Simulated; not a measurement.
Take BaF2 (space group P6_3/mmc, No. 194; a = 4.3577 Å, c = 5.9960 Å; a cell from a computed database, its experimental status unchecked) as the base.

Perturbation: hydrostatic tension (pressure −1 GPa).

Levels (PAW): PBEsol (420 eV, without spin-orbit coupling); PBEsol+SOC (420 eV, spin-orbit coupling included).

The geometry is relaxed with PBEsol.

| Quantity | Value |
|---|---|
| PBEsol electron mass | 0.56 mₑ along c, 0.64 mₑ across (at K) |
| PBEsol valence-band top at Γ | 0.00, -0.24, -0.24 eV |
| PBEsol band gap | 6.04 eV |

Q: Predict the electron mass, valence-band top at Γ and band gap from PBEsol+SOC.

A: The electron mass remains 0.56 mₑ along c, 0.64 mₑ across (at K); the valence-band top at Γ (three highest Kramers pairs, from the VBM) becomes 0.00, -0.18, -0.33 eV (PBEsol: 0.00, -0.24, -0.24 eV); the band gap hardly moves (6.04 eV against 6.03 eV).

Single points use the geometry relaxed with PBEsol. Differences between runs with and without spin-orbit coupling are approximate. Load acts through the strain it causes; cell and atoms are relaxed under it. Effective masses come from finite differences of ±0.01 Å⁻¹. No phonon test of stability was made.
